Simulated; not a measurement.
A 65-atom cell of Si vacancy + O interstitial + O interstitial in silicon, charge 0, off equilibrium (a step of a relaxation). Method: PBE, PAW (plane waves to 420 eV). 2×2×2 shifted k-points, no spin polarisation. The relaxation began from host sites, with small random moves. Other starts of this defect can end lower.

```
65
Lattice="10.940 0.000 0.000 0.000 10.940 0.000 0.000 0.000 10.940" Properties=species:S:1:pos:R:3 pbc="T T T"
Si    -0.058     2.738     2.720
Si     1.413     1.339     1.341
Si     1.370     4.106     4.110
Si     2.742    -0.026     2.789
Si     2.749     2.753     0.055
Si     4.094     1.367     4.099
Si     4.103     4.110     1.363
Si    -0.007     0.005     5.471
Si     0.029     2.690     8.178
Si     1.369     1.366     6.829
Si     1.369     4.102     9.581
Si     2.757     0.043     8.241
Si     2.739     2.740     5.476
Si     4.099     1.376     9.574
Si     4.104     4.094     6.837
Si     0.000     5.461    -0.001
Si     0.000     8.155     2.768
Si     1.365     6.829     1.365
Si     1.363     9.570     4.095
Si     2.735     5.479     2.732
Si     2.735     8.212    -0.060
Si     4.103     6.840     4.094
Si     4.100     9.580     1.372
Si     0.007     5.467     5.475
Si    -0.029     8.164     8.238
Si     1.371     6.830     6.834
Si     1.356     9.556     9.516
Si     2.738     5.478     8.206
Si     2.738     8.213     5.474
Si     4.110     6.840     9.568
Si     4.104     9.577     6.845
Si     5.475    -0.001    -0.008
Si     5.469     2.741     2.729
Si     6.837     1.374     1.361
Si     6.840     4.106     4.094
Si     8.211     0.043     2.694
Si     8.228     2.697     0.040
Si     9.578     1.372     4.108
Si     9.580     4.108     1.367
Si     5.465     0.004     5.477
Si     5.463     2.740     8.207
Si     6.829     1.366     6.837
Si     6.836     4.111     9.571
Si     8.264     0.012     8.210
Si     8.204     2.729     5.463
Si     9.588     1.311     9.559
Si     9.577     4.095     6.837
Si     5.466     5.472    -0.008
Si     5.475     8.198     2.737
Si     6.835     6.846     1.370
Si     6.833     9.568     4.096
Si     8.202     5.477     2.730
Si     8.174     8.174    -0.041
Si     9.574     6.835     4.111
Si     9.536     9.537     1.399
Si     5.462     5.466     5.472
Si     5.473     8.197     8.204
Si     6.831     6.843     6.835
Si     6.846     9.574     9.573
Si     8.212     5.475     8.209
Si     8.197     8.201     5.470
Si     9.578     6.834     9.579
Si     9.569     9.567     6.843
O      1.267    -0.047     0.011
O     -1.184    -0.009     0.036
```

Question: Which atoms (counted from 1) feel the largest forces, and how much energy is released by the end of this relaxation?

Answer: 
```csv
atom,Fx,Fy,Fz,size (eV/Å)
Si27,1.05,2.32,2.44,3.53
Si46,-0.44,-1.53,2.82,3.24
Si55,-0.57,1.94,-2.41,3.15
Si2,0.16,-2.30,-1.63,2.83
Si17,0.58,0.62,-0.54,1.01
O65,-0.99,0.04,-0.16,1.00
```
Relaxation lowers the energy by 2.89 eV.
